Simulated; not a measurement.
**Ta2H (C222, No. 21, 3 atoms in the cell; start mp-24082): properties by level of theory**

| level (code) | bulk modulus B0 (GPa) | cohesive energy (eV/atom) |
|---|---|---|
| LDA | 223 | 7.44 |
| PBEsol | 214 | 6.94 |
| r²SCAN | 213 | 6.27 |

Caveats: the bulk modulus is −V dP/dV from two relaxed cells at ±2 % in volume (LDA, PBEsol, r²SCAN); the relaxation could not lower the start's symmetry, so the cell can be a saddle point above a distorted one (LDA, PBEsol, r²SCAN); the cohesive energy is taken against free atoms, with Ta at a moment of 5 µB (a sextet; LDA, PBEsol), whereas the real atom's ground state is a quartet (5d³6s², 3 µB), so it can come out too high. The program's density-functional and Hartree–Fock values are scalar-relativistic unless marked +SOC, with PAW data made under PBE.

Unless a cell is named, each level is at its own relaxed cell (LDA 12.40, PBEsol 12.67, r²SCAN 12.90 Å³/atom).

Computed values are for the static lattice.

A start named mp-… is a Materials Project structure, which need not be a measured phase.

The program is an electronic-structure code.
